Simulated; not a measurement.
A 189-atom cell of Si on the Ga site in crystalline InGaZnO4 (ordered Ga and Zn layers), charge +1, off equilibrium (a step of a relaxation). Level of theory: PBE, PAW (plane waves to 420 eV). Γ-point k-points, no spin polarisation. The relaxation began from host sites, with small random moves.

```
189
Lattice="-5.034 8.719 0.000 10.068 0.000 0.000 0.000 0.000 -26.111" Properties=species:S:1:pos:R:3 pbc="T T T"
In     0.002     0.004    -0.102
In     1.671     0.966   -17.493
In    -0.001     1.940    -8.792
Si    -0.002     0.003   -20.512
Ga     1.677     0.971   -11.852
Ga     0.001     1.942    -3.148
Zn     0.000     0.003    -5.724
Zn     1.668     0.968   -23.126
Zn    -0.001     1.936   -14.420
O      0.000     0.003    -3.101
O     -0.001     0.002    -7.719
O     -0.002    -0.005   -18.699
O      0.001     0.000   -22.367
O      1.677     0.970    -9.900
O      1.676     0.971   -13.911
O      1.505     0.876   -20.525
O      1.664     0.965   -25.089
O      0.000     1.947    -1.129
O      0.001     1.941    -5.111
O     -0.002     1.938   -11.941
O     -0.003     1.923   -16.447
In     3.357     0.003    -0.068
In     5.032     0.976   -17.490
In     3.355     1.939    -8.793
Ga     3.334    -0.012   -20.536
Ga     5.033     0.969   -11.852
Ga     3.357     1.940    -3.140
Zn     3.357     0.004    -5.724
Zn     5.034     0.971   -23.090
Zn     3.357     1.941   -14.413
O      3.357     0.005    -3.102
O      3.356     0.002    -7.718
O      3.336     0.017   -18.595
O      3.326     0.018   -22.503
O      5.034     0.970    -9.900
O      5.031     0.968   -13.908
O      5.032     0.964   -20.574
O      5.036     0.965   -25.076
O      3.359     1.941    -1.115
O      3.357     1.941    -5.107
O      3.354     1.938   -11.941
O      3.352     1.937   -16.429
In     6.712     0.002    -0.072
In     8.392     0.969   -17.494
In     6.711     1.939    -8.791
Ga     6.729    -0.010   -20.538
Ga     8.389     0.969   -11.850
Ga     6.711     1.942    -3.139
Zn     6.710     0.004    -5.722
Zn     8.401     0.967   -23.129
Zn     6.708     1.940   -14.408
O      6.711     0.005    -3.103
O      6.711     0.002    -7.717
O      6.729     0.017   -18.598
O      6.740     0.019   -22.504
O      8.388     0.969    -9.900
O      8.390     0.969   -13.918
O      8.559     0.876   -20.529
O      8.408     0.963   -25.084
O      6.712     1.942    -1.115
O      6.711     1.941    -5.108
O      6.712     1.938   -11.946
O      6.714     1.936   -16.429
In    -1.677     2.911    -0.071
In     0.000     3.876   -17.499
In    -1.678     4.846    -8.794
Ga    -1.659     2.900   -20.537
Ga    -0.002     3.875   -11.859
Ga    -1.678     4.847    -3.143
Zn    -1.679     2.910    -5.723
Zn    -0.004     3.872   -23.107
Zn    -1.679     4.845   -14.414
O     -1.679     2.910    -3.104
O     -1.679     2.908    -7.719
O     -1.682     2.886   -18.594
O     -1.679     2.876   -22.501
O     -0.002     3.876    -9.901
O     -0.001     3.874   -13.907
O      0.000     3.882   -20.563
O      0.000     3.874   -25.084
O     -1.677     4.849    -1.120
O     -1.678     4.847    -5.109
O     -1.678     4.847   -11.941
O     -1.681     4.845   -16.448
In     1.678     2.911    -0.068
In     3.361     3.872   -17.493
In     1.677     4.845    -8.794
Ga     1.657     2.897   -20.540
Ga     3.355     3.877   -11.854
Ga     1.678     4.847    -3.142
Zn     1.681     2.910    -5.723
Zn     3.355     3.881   -23.091
Zn     1.677     4.843   -14.417
O      1.680     2.909    -3.103
O      1.678     2.908    -7.719
O      1.681     2.883   -18.596
O      1.678     2.877   -22.506
O      3.357     3.877    -9.901
O      3.352     3.878   -13.904
O      3.349     3.881   -20.571
O      3.349     3.884   -25.080
O      1.676     4.849    -1.123
O      1.677     4.847    -5.109
O      1.675     4.846   -11.937
O      1.682     4.841   -16.447
In     5.034     2.911    -0.046
In     6.706     3.873   -17.486
In     5.033     4.845    -8.793
Ga     5.035     2.909   -20.548
Ga     6.711     3.876   -11.851
Ga     5.034     4.847    -3.140
Zn     5.034     2.909    -5.722
Zn     6.712     3.879   -23.091
Zn     5.032     4.843   -14.413
O      5.034     2.910    -3.101
O      5.034     2.908    -7.717
O      5.034     2.908   -18.579
O      5.034     2.910   -22.531
O      6.711     3.876    -9.900
O      6.713     3.877   -13.910
O      6.718     3.881   -20.567
O      6.718     3.885   -25.077
O      5.035     4.847    -1.116
O      5.034     4.846    -5.108
O      5.034     4.846   -11.943
O      5.031     4.846   -16.427
In    -3.354     5.817    -0.071
In    -1.681     6.784   -17.500
In    -3.356     7.752    -8.793
Ga    -3.357     5.839   -20.536
Ga    -1.678     6.784   -11.857
Ga    -3.354     7.753    -3.149
Zn    -3.356     5.814    -5.724
Zn    -1.687     6.790   -23.107
Zn    -3.361     7.753   -14.418
O     -3.356     5.815    -3.104
O     -3.356     5.814    -7.718
O     -3.382     5.821   -18.592
O     -3.385     5.831   -22.497
O     -1.679     6.783    -9.901
O     -1.681     6.784   -13.914
O     -1.676     6.782   -20.560
O     -1.683     6.789   -25.081
O     -3.350     7.751    -1.127
O     -3.355     7.753    -5.110
O     -3.357     7.752   -11.943
O     -3.371     7.759   -16.442
In     0.000     5.816    -0.069
In     1.678     6.783   -17.501
In     0.000     7.751    -8.795
Ga     0.001     5.816   -20.547
Ga     1.678     6.783   -11.856
Ga     0.000     7.754    -3.143
Zn    -0.001     5.815    -5.723
Zn     1.685     6.787   -23.107
Zn     0.001     7.752   -14.414
O     -0.001     5.816    -3.105
O      0.000     5.814    -7.718
O      0.000     5.814   -18.581
O     -0.001     5.818   -22.536
O      1.679     6.784    -9.900
O      1.680     6.782   -13.912
O      1.673     6.782   -20.562
O      1.684     6.787   -25.083
O      0.000     7.751    -1.119
O     -0.001     7.753    -5.107
O      0.000     7.750   -11.943
O     -0.001     7.755   -16.449
In     3.355     5.816    -0.068
In     5.031     6.785   -17.488
In     3.355     7.751    -8.791
Ga     3.352     5.838   -20.539
Ga     5.034     6.782   -11.850
Ga     3.355     7.753    -3.147
Zn     3.356     5.813    -5.723
Zn     5.034     6.795   -23.129
Zn     3.359     7.751   -14.420
O      3.357     5.815    -3.105
O      3.356     5.813    -7.718
O      3.376     5.822   -18.591
O      3.385     5.833   -22.499
O      5.034     6.782    -9.900
O      5.034     6.782   -13.918
O      5.033     6.980   -20.524
O      5.034     6.805   -25.086
O      3.351     7.752    -1.129
O      3.356     7.753    -5.111
O      3.356     7.751   -11.945
O      3.367     7.762   -16.445
```

Q: Which atoms (counted from 1) feel the largest forces, and how much energy is released by the end of this relaxation?

A: 
| atom | Fx | Fy | Fz | size (eV/Å) |
|---|---|---|---|---|
| Ga173 | 0.00 | 0.02 | -0.85 | 0.85 |
| Ga47 | 0.02 | -0.01 | -0.85 | 0.85 |
| Ga5 | -0.01 | -0.01 | -0.82 | 0.82 |
| Ga110 | 0.01 | 0.02 | -0.82 | 0.82 |
Relaxation lowers the energy by 0.41 eV.
